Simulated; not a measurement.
Consider a 24-atom cell of (Ce,Sn)O2 started in the monoclinic (baddeleyite) structure, site fractions Ce 0.500, Sn 0.500, short-range order -0.43 among the nearest mixed sites of the first mixed sublattice (0 is random, a negative value favours unlike neighbours), space group P2_1 at the end. Its start:

```xyz
24
Lattice="10.8129 0.0000 -1.1759 0.0000 5.2321 0.0000 0.1995 0.0000 5.7938" Properties=species:S:1:pos:R:3 pbc="T T T"
Ce     1.5586     2.4886     3.9594
Ce     6.9659     2.4885     3.3715
Sn     4.1184     2.6368     1.3555
Sn     9.5241     2.6365     0.7677
Ce     4.1470     5.1046     4.1432
Ce     9.5528     5.1045     3.5553
Sn     1.3878     0.0208     0.9534
Sn     6.7950     0.0204     0.3654
O      0.4863     1.0676     5.2802
O      5.8920     1.0673     4.6921
O      5.0756     3.9259     0.0392
O     10.4825     3.9261    -0.5484
O      5.2195     3.6837     2.8225
O     10.6266     3.6834     2.2348
O      0.4307     1.3098     2.2697
O      5.8366     1.3101     1.6815
O      2.3861     4.1687     5.1310
O      7.7925     4.1687     4.5429
O      2.9332     1.4090     0.1510
O      8.3399     1.4089    -0.4367
O      3.3197     1.5526     2.9716
O      8.7261     1.5527     2.3840
O      2.5730     4.0251     2.1579
O      7.9792     4.0250     1.5697
```

Values marked by level come from PBE (plane waves to 420 eV, PAW); HSE06 (plane waves to 420 eV, PAW). Geometries and values that name no level are of the first. Spin–orbit coupling is left out; the runs are not spin-polarised; cerium has no Hubbard term. Its k-point mesh 2×4×4, Fermi–Dirac width 0.01 eV. HSE06 ran on meshes of its own (2×3×3); its edges and gaps are taken over the mesh and over extra points off it, mostly where PBE has its edges.

Question: Predict the alloy's volume, bond lengths and gap.

Answer: 
- volume per atom = 13.44 Å³
- Ce–O bonds (within 1.22 times the sum of covalent radii) = 2.425 Å on average, from 2.186 to 2.669 (32)
- O–Sn bonds (within 1.22 times the sum of covalent radii) = 2.137 Å on average, from 2.070 to 2.223 (24)
- check of the structure type = not passed: over a tenth of the atoms count other neighbours than the ideal type within 1.2 times their shortest bond (scaled by covalent radii), so no mixing enthalpy is given
- PBE gap over the mesh and listed points off it = 2.00 eV
- HSE06 gap (2×3×3 mesh) = 3.56 eV
